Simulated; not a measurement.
## Refining one setting for KNbO₃ (Pm-3m, 5 atoms in the cell)

```
KNbO3
1.0
    4.03724     0.00000     0.00000
    0.00000     4.03724     0.00000
    0.00000     0.00000     4.03724
K Nb O
1 1 3
Direct
  0.00000   0.00000   0.00000
  0.50000   0.50000   0.50000
  0.00000   0.50000   0.50000
  0.50000   0.00000   0.50000
  0.50000   0.50000   0.00000
```

Level of theory: LDA (PW92), default PAW files made with PBE (plane waves).

The starting cell comes from a database of computed structures (which also holds hypothetical and non-ambient phases and stackings), without a prior relaxation at this level. Its lattice was rescaled by a random factor within 2.5 % of one. In the base run, with a pressure of about -11 GPa the cell is away from its equilibrium volume at this level. The program's pressure includes its estimate of the finite-basis (Pulay) stress. The shifted mesh does not hold Γ, so a gap read on it misses any band edge there.

Held fixed: kpoints.mp_grid.grid = 4 4 4; kpoints.mp_grid.shift = 0.5 0.5 0.5; hamiltonian.xc = lda; hamiltonian.pseudopotentials = {kind: paw} (the program's default PAW files); scf.occupations.method = fixed.

ΔF is the free energy per atom less that of the last row (840 eV).

The first pressure column holds the program's estimate of the finite-basis (Pulay) stress, which hides part of the cutoff error; the other is without it.

```
basis.ecutwfc  ΔF (meV/atom)  pressure (GPa)  gap on the mesh (eV)  pressure at a fixed set of plane waves (GPa)  plane waves  iterations
-------------  -------------  --------------  --------------------  --------------------------------------------  -----------  ----------
170 eV                9490.0           16.81                 2.219                                       -313.38          341           9
210 eV                3495.4          -10.77                 2.349                                       -163.27          461           9
250 eV                1259.9          -15.44                 2.370                                        -81.38          619           8
295 eV                 383.1          -12.06                 2.310                                        -38.05          739           7
335 eV                 112.9          -11.13                 2.345                                        -20.95          925           7
380 eV                  24.3          -11.24                 2.343                                        -13.92         1141           7
420 eV                   5.5          -11.24                 2.343                                        -11.98         1309           7
485 eV                  0.60          -11.22                 2.342                                        -11.26         1575           7
545 eV                  0.44          -11.22                 2.342                                        -11.22         1935           7
630 eV                  0.35          -11.22                 2.342                                        -11.22         2373           7
735 eV                  0.26          -11.22                 2.342                                        -11.23         2945           7
840 eV                  0.00          -11.22                 2.342                                        -11.24         3743           7
```

Energy within 2 meV/atom of the last row: from basis.ecutwfc = 485 eV on; the one before it is off by 5.5 meV/atom.

Gap on the mesh within 0.01 eV of the last row: from basis.ecutwfc = 335 eV on; the one before it is off by 0.032 eV. The value it settles on is 2.342 eV at this level of theory and with the other settings as held.

The gap is read on the k-point mesh of the run and can differ from the gap over the whole zone at this level.

Keys are those of the program.
